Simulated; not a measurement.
```xyz
40
Lattice="5.8900 0.0000 0.0000 0.0000 5.8900 0.0000 0.0000 0.0000 47.7497" Properties=species:S:1:pos:R:3 pbc="T T T"
Cs     0.0000     0.0000     0.0554
Br     2.9450     2.9450    -0.0911
Sn     2.9450     2.9450     2.8451
Br     2.9450     0.0000     2.8951
Br     0.0000     2.9450     2.8951
Cs     0.0000     0.0000     5.8179
Br     2.9450     2.9450     5.7951
Sn     2.9450     2.9450     8.7350
Br     2.9450     0.0000     8.7400
Br     0.0000     2.9450     8.7400
Cs     0.0000     0.0000    11.7092
Br     2.9450     2.9450    11.6868
Sn     2.9450     2.9450    14.6184
Br     2.9450     0.0000    14.6111
Br     0.0000     2.9450    14.6111
Cs     0.0000     0.0000    17.6339
Br     2.9450     2.9450    17.5820
Sn     2.9450     2.9450    20.4937
Br     2.9450     0.0000    20.4508
Br     0.0000     2.9450    20.4508
Cs     0.0000     0.0000    23.5723
I      2.9450     2.9450    23.6723
Ge     2.9450     2.9450    26.7028
I      2.9450     0.0000    26.6676
I      0.0000     2.9450    26.6676
Cs     0.0000     0.0000    29.7082
I      2.9450     2.9450    29.7188
Ge     2.9450     2.9450    32.7419
I      2.9450     0.0000    32.7397
I      0.0000     2.9450    32.7397
Cs     0.0000     0.0000    35.7646
I      2.9450     2.9450    35.7660
Ge     2.9450     2.9450    38.7894
I      2.9450     0.0000    38.7909
I      0.0000     2.9450    38.7909
Cs     0.0000     0.0000    41.7943
I      2.9450     2.9450    41.8115
Ge     2.9450     2.9450    44.8518
I      2.9450     0.0000    44.8674
I      0.0000     2.9450    44.8674
```

Levels used, each named beside its values: PBE (plane waves to 420 eV, PAW); HSE06 (plane waves to 420 eV, PAW); HSE06 with spin-orbit coupling (plane waves to 420 eV, PAW). Geometries and values that name no level are of the first. Values not marked SOC have no spin–orbit coupling. Its k-point mesh 5×5×1, Fermi–Dirac width 0.01 eV. HSE06 ran on meshes of its own (3×3×1, 4×4×4, 4×4×3); its edges and gaps are taken over the mesh and over extra points off it, mostly where PBE has its edges.

**Question.** This cell holds two materials in layers. Name them, and give its gap and band alignment.

**Answer.** A (001) superlattice of 4 unit cells of CsSnBr3 and 4 of CsGeI3 (both in the cubic perovskite type), in-plane lattice that of CsSnBr3; the cell holds Cs8Br12Sn4I12Ge4 (CsSnBr3 and CsGeI3 held in this type, which need not be the stable form; untilted, as the cell's symmetry holds it, where a distortion can lie lower; ending in P4mm with a mean c/a of 1.01, so no longer cubic). Offsets are the edge of CsGeI3 less that of CsSnBr3.
* **strain of bulk CsGeI3 held on this lattice, in plane and along the normal**: -1.64 %, then +0.65 %
* **PBE gap of the superlattice over the mesh and listed points off it**: 0.47 eV
* **HSE06 gap of the superlattice over the mesh and listed points off it**: 0.76 eV
* **HSE06+SOC gap of the superlattice over the mesh and listed points off it**: 0.59 eV
* **valence offset, CsGeI3 less CsSnBr3 (PBE)**: -0.30 eV
* **valence offset, CsGeI3 less CsSnBr3 (HSE06 edges on the PBE line-up)**: -0.27 eV
